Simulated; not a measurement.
AlSb under load (space group R3m), r2SCAN with spin-orbit coupling, rigid bands run with an electronic-structure code. Condition of this run: uniaxial stress along [111] of -1 GPa (compression positive) (the target of the relaxation). Band gap 1.26 eV, N_c = 4.35e19 cm⁻³ and N_v = 5.79e18 cm⁻³ at 300 K, direction-averaged conductivity masses of 0.353 mₑ (electrons) and 0.357 mₑ (holes). Take k_BT = 0.02585 eV.

Task: What thermal injection velocity √(2k_BT/πm) limits a ballistic channel?

Result: 9.06e6 cm/s for electrons and 9.00e6 cm/s for holes, a ratio of √(m_h/m_e) = 1.01, for dilute carriers and the averaged masses. Under this load both masses differ along and across [111], so the velocities and their ratio in a real channel depend on its direction.

Task: What built-in voltage has an abrupt junction with N_A = 1e17 and N_D = 1e18 cm⁻³, all dopants ionised?

Result: V_bi = E_g/e − (k_BT/e) ln(N_c N_v/(N_A N_D)) = 1.26 − 0.02585 × 7.83 = 1.06 V, for the computed gap.

Task: A film of it is 5 nm thick. Estimate the confinement energies in an infinite well.

Result: ħ²π²/(2m t²) = 0.376 eV·nm²/(m/mₑ × t²) gives 42.6 meV for electrons and 42.1 meV for holes, so the gap would widen to about 1.34 eV. Finite barriers and nonparabolic bands lower this, and with several valleys or bands the heaviest mass along the normal sets the lowest level, not this average.

Rigid bands with the computed gap; masses take one relaxation time for all states.
